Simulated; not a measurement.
Start from Mg2Si (space group Fm-3m, No. 225; a = 6.364 Å). Axes: x, y, z lie along the cube axes.

Structures relaxed with PBE/PAW, scalar-relativistic without spin-orbit coupling, earlier PAW set.

Base:

Simulated powder pattern, Mo Kα, λ = 0.71073 Å (kinematic, ideal powder, no thermal factors, no anomalous dispersion; the 14 strongest lines at most, above 2 %, up to 2θ = 40°):

```tsv
2θ (°)	I/Imax (%)	hkl
11.10	33	(111)
12.82	9.9	(200)
18.17	100	(220)
21.34	16	(311)
22.31	3.2	(222)
25.81	18	(400)
28.17	7.1	(331)
28.92	3.9	(420)
31.75	37	(422)
33.73	5.4	(333)
36.83	11	(440)
38.58	5.1	(531)
```

After one change:

Simulated powder pattern, Mo Kα, λ = 0.71073 Å (kinematic, ideal powder, no thermal factors, no anomalous dispersion; the 14 strongest lines at most, above 2 %, up to 2θ = 40°):

```tsv
2θ (°)	I/Imax (%)
11.18	33
12.92	9.9
18.31	100
21.51	16
22.47	3.2
26.01	18
28.39	7.1
29.14	3.8
31.99	36
33.99	5.3
37.11	11
38.88	5.1
```

Q: Which of these changes matches the shifts?
A. biaxial strain −4.44 %, plane normal [110], relaxed out of plane
B. biaxial strain +2.41 %, plane normal [001], relaxed out of plane
C. uniaxial strain ε_xx = +2.38 %
D. isotropic strain −0.74 %

A: D, isotropic strain −0.74 %. Its volume per atom is 21.01 Å³ against 21.48 Å³, and its space group is Fm-3m (No. 225).

Whether these cells are dynamically stable was not tested. The final runs are not spin-polarised.
